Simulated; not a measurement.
```
CELL_PARAMETERS angstrom
     26.24541     0.00000     0.00000
     12.02914    12.37220    -0.63137
      0.00000     0.00000     2.52547
ATOMIC_POSITIONS crystal
  C  0.06294 0.01850 0.44987
  C  0.01129 0.14397 0.50183
  C  0.04956 0.18384 0.51184
  C  0.99437 0.30936 0.55556
  C  0.98135 0.02404 0.97391
  C  0.92871 0.14708 0.02036
  C  0.96548 0.18697 0.01984
  C  0.91039 0.31085 0.05912
  C  0.94739 0.35148 0.06673
  C  0.88962 0.47604 0.09697
  C  0.86398 0.35217 0.57379
  C  0.80655 0.47558 0.60289
  C  0.23279 0.00835 0.42068
  C  0.18510 0.13216 0.51327
  C  0.23211 0.16255 0.60228
  C  0.16941 0.29962 0.62355
  C  0.14543 0.01446 0.93375
  C  0.09592 0.14008 0.99670
  C  0.13707 0.17831 0.02289
  C  0.08065 0.30584 0.07067
  C  0.12023 0.34462 0.11525
  C  0.05871 0.47826 0.13891
  C  0.03270 0.34965 0.57633
  C  0.97376 0.47719 0.60657
  C  0.43074 0.00954 0.67410
  C  0.36477 0.13340 0.66333
  C  0.39858 0.17955 0.67333
  C  0.33792 0.30462 0.68955
  C  0.36073 0.97976 0.18662
  C  0.28285 0.11783 0.13271
  C  0.31642 0.17071 0.15530
  C  0.25368 0.30148 0.16592
  C  0.29005 0.34558 0.19246
  C  0.23111 0.47312 0.22271
  C  0.20510 0.34452 0.66013
  C  0.14358 0.47816 0.68379
  C  0.18315 0.51694 0.72837
  C  0.12674 0.64446 0.77614
  C  0.16789 0.68269 0.80233
  C  0.11838 0.80832 0.86528
  C  0.09440 0.52315 0.17548
  C  0.03170 0.66022 0.19676
  C  0.07871 0.69061 0.28577
  C  0.03102 0.81443 0.37835
  C  0.07438 0.85395 0.38770
  C  0.94602 0.98391 0.98164
  C  0.99361 0.86585 0.90508
  C  0.86910 0.98168 0.56418
  C  0.59204 0.01602 0.65452
  C  0.52931 0.14043 0.66563
  C  0.56337 0.18297 0.66306
  C  0.50400 0.30631 0.68365
  C  0.51104 0.01440 0.16552
  C  0.44703 0.13887 0.17064
  C  0.48162 0.18163 0.17371
  C  0.42156 0.30564 0.19321
  C  0.45726 0.34720 0.19614
  C  0.39983 0.47060 0.22525
  C  0.37419 0.34674 0.70207
  C  0.31642 0.47130 0.73231
  C  0.35342 0.51193 0.73992
  C  0.29833 0.63581 0.77920
  C  0.33510 0.67569 0.77868
  C  0.28246 0.79874 0.82513
  C  0.26944 0.51342 0.24348
  C  0.21424 0.63894 0.28720
  C  0.25252 0.67881 0.29721
  C  0.20087 0.80428 0.34917
  C  0.23813 0.84360 0.34941
  C  0.10731 0.97453 0.92870
  C  0.15650 0.84824 0.87033
  C  0.02568 0.97917 0.44963
  C  0.74806 0.02425 0.61744
  C  0.68865 0.14661 0.63043
  C  0.72250 0.18886 0.61410
  C  0.66547 0.31035 0.63643
  C  0.67183 0.01809 0.13926
  C  0.61015 0.14229 0.15197
  C  0.64303 0.18621 0.14380
  C  0.58487 0.30829 0.16444
  C  0.61987 0.34987 0.15300
  C  0.56315 0.47122 0.17838
  C  0.53889 0.34830 0.67917
  C  0.48191 0.47044 0.70637
  C  0.51756 0.51107 0.69633
  C  0.46159 0.63268 0.72565
  C  0.49610 0.67345 0.70177
  C  0.43908 0.79559 0.71806
  C  0.43598 0.51143 0.22334
  C  0.38044 0.63439 0.25846
  C  0.41643 0.67467 0.24785
  C  0.36150 0.79873 0.28618
  C  0.39471 0.84109 0.23486
  C  0.27020 0.95693 0.89396
  C  0.31779 0.83887 0.81739
  C  0.18943 0.96883 0.41134
  C  0.90231 0.02404 0.51286
  C  0.84738 0.14810 0.55119
  C  0.88337 0.18838 0.54057
  C  0.82783 0.31134 0.57570
  C  0.82473 0.02719 0.08098
  C  0.76771 0.14932 0.09727
  C  0.80222 0.19010 0.07339
  C  0.74625 0.31170 0.10271
  C  0.78190 0.35234 0.09267
  C  0.72492 0.47448 0.11987
  C  0.70065 0.35155 0.62066
  C  0.64394 0.47291 0.64603
  C  0.67894 0.51448 0.63460
  C  0.62078 0.63656 0.65523
  C  0.65366 0.68049 0.64707
  C  0.59198 0.80469 0.65978
  C  0.59834 0.51242 0.16261
  C  0.54131 0.63392 0.18494
  C  0.57516 0.67616 0.16861
  C  0.51575 0.79853 0.18160
  C  0.54542 0.84517 0.16900
  C  0.47887 0.96977 0.17069
  C  0.47141 0.83682 0.69238
  C  0.40333 0.95724 0.68719
  C  0.84225 0.51713 0.60583
  C  0.78219 0.64115 0.62532
  C  0.81678 0.68390 0.62840
  C  0.75277 0.80838 0.63352
  C  0.75981 0.51646 0.11538
  C  0.70044 0.63981 0.13598
  C  0.73450 0.68235 0.13341
  C  0.67177 0.80675 0.14451
  C  0.70476 0.84970 0.13997
  C  0.63956 0.97461 0.14634
  C  0.62425 0.84817 0.65269
  C  0.55905 0.97307 0.65907
  C  0.01013 0.52129 0.63312
  C  0.94739 0.65206 0.64374
  C  0.98096 0.70494 0.66633
  C  0.90308 0.84301 0.61242
  C  0.92589 0.51815 0.10948
  C  0.86523 0.64322 0.12571
  C  0.89904 0.68937 0.13570
  C  0.83307 0.81323 0.12493
  C  0.86048 0.86553 0.11185
  C  0.79240 0.98596 0.10666
  C  0.78494 0.85301 0.62835
  C  0.71839 0.97761 0.63004
```

Relaxed with PBE.

Task: Which line defects does this cell hold, and where do they run?

Result: C (diamond structure), 60 degree dipole: two lines along the third cell vector, Burgers vector (2.19, 0.00, 1.26) Å and its opposite, glide plane {111}, near (x, y) = (35, 9) Å and (21, 12) Å.
